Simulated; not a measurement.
Amorphous germanium oxide (Ge30O60), 90 atoms at 3.63 g/cm³, one PBE-relaxed geometry, zone centre. Methods: PBE, scalar-relativistic without spin-orbit coupling; r2SCAN, scalar-relativistic without spin-orbit coupling. Plane waves to 420 eV (r2SCAN 500 eV). At PBE the levels at the filled edge of the gap are localised (band-tail or defect states). All rungs ran without spin polarisation.

The cell was made by melting and quenching with the CHGNet potential and then relaxed with DFT. O atoms were pushed apart under 1.9 Å during the dynamics, to hinder bonds among them. The hot cell started wider than the set density and was brought back towards it in steps. It is the lowest in DFT energy of 4 quenches. It is a model cell: composition and starting density were chosen by hand, and all elements were melted together. No dispersion term was used. Its density started from a set value of 3.89 and ended at 3.63 g/cm³. The quench (nominally 84 K/ps over its main leg) was far faster than any real one, so the model tends to hold more defects than a real film. One small periodic cell is one sample of the glass; other quenches scatter about these values. The volume was free in the relaxation, at fixed shape. Stress components on the final sampling reach 1.1 GPa.

The relaxation ran on the zone centre alone. At PBE the level gap is 2.83 eV on a 2×2×2 Γ-centred mesh, and the spacing at the zone centre alone 2.84 eV.

Q: What zone-centre spacing does r2SCAN give, roughly?

A: 3.44 eV (+0.60 eV against PBE).

The highest filled and the lowest empty state spread over these numbers of atoms (participation numbers): PBE: 6.3 and 77.6; r2SCAN: 6.0 and 77.7.
